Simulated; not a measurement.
## (BP)6/(GaN)6 zinc blende (001) superlattice on SiC (GaN held in this type, which need not be the stable form)

A (001) superlattice of 6 double layers of BP and 6 of GaN (both in the zinc blende type), in-plane lattice that of SiC; the cell holds B6P6Ga6N6; its two interfaces are unlike, and offsets are their mean (GaN held in this type, which need not be the stable form).

Method: PBE (plane waves to 420 eV, PAW). Scalar-relativistic, without spin–orbit coupling; PBE gaps are too small against experiment. Its k-point mesh 8×8×1, Fermi–Dirac width 0.01 eV.

The period is 28.23 Å and the in-plane lattice vector comes out as 3.097 Å. The strain of bulk BP held on this lattice, in plane and along the normal is -3.70 %, then +1.61 %, the strain of bulk GaN held on this lattice, in plane and along the normal is -3.71 %, then +3.67 % and the PBE gap of the superlattice over the mesh and listed points off it is closed, bands overlapping by 0.1 eV. The slope of the mean potential energy in BP is -3.1 MV/cm × e and the slope of the mean potential energy in GaN is +3.5 MV/cm × e.

```xyz
24
Lattice="3.0971 0.0000 0.0000 0.0000 3.0971 0.0000 0.0000 0.0000 28.2297" Properties=species:S:1:pos:R:3 pbc="T T T"
B      0.0000     0.0000    -0.0989
P      1.5485     0.0000     1.0663
B      1.5485     1.5485     2.2157
P      0.0000     1.5485     3.3706
B      0.0000     0.0000     4.5265
P      1.5485     0.0000     5.6803
B      1.5485     1.5485     6.8367
P      0.0000     1.5485     7.9906
B      0.0000     0.0000     9.1512
P      1.5485     0.0000    10.3024
B      1.5485     1.5485    11.4754
P      0.0000     1.5485    12.5916
Ga     0.0000     0.0000    14.3046
N      1.5485     0.0000    15.4672
Ga     1.5485     1.5485    16.6694
N      0.0000     1.5485    17.8352
Ga     0.0000     0.0000    19.0301
N      1.5485     0.0000    20.2014
Ga     1.5485     1.5485    21.3884
N      0.0000     1.5485    22.5643
Ga     0.0000     0.0000    23.7474
N      1.5485     0.0000    24.9254
Ga     1.5485     1.5485    26.1041
N      0.0000     1.5485    27.2958
```
